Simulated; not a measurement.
Take Ge$_{2}$Sb$_{2}$Te$_{5}$ in the Kooi stacking (Ge layers inside the block, Sb layers nearer the van der Waals gap; space group P-3m1, No. 164; a = 4.293 Å, c = 17.634 Å) as the base.

(Cell as relaxed with PBE.)

Levels (PAW): PBE (420 eV, spin-orbit coupling left out); r2SCAN (500 eV, no spin-orbit coupling).

Each level relaxes its own structure, without a dispersion correction, which matters for c in this layered crystal.

```tsv
quantity	PBE	r2SCAN
volume per atom	31.28 Å³	30.86 Å³
lattice parameter a	4.293 Å	4.266 Å
lattice parameter c	17.634 Å	17.619 Å
band gap	0.53 eV	0.52 eV
gap character	indirect, Γ → K–Γ (88 % along)	indirect, Γ → K–Γ (88 % along)
hole mass	0.52 mₑ along c, 0.12 mₑ across	0.54 mₑ along c, 0.096 mₑ across
```

PBE's volume per atom lies 0.42 Å³ above r2SCAN's (1.4 %); PBE's lattice parameter a lies 0.027 Å above r2SCAN's (0.6 %); the lattice parameters c differ by only 0.015 Å (0.1 %), too little to rank the two, since c is soft and r2SCAN's moved by more than that between k-meshes; PBE's band gap lies 0.01 eV above r2SCAN's; the two agree on the gap character. Neither level is exact; r2SCAN is the comparison here, not a measurement.

With Sb and Te present, leaving out spin-orbit coupling can change the band edges. Effective masses come from finite differences of ±0.01 Å⁻¹. No phonon test of stability was made.
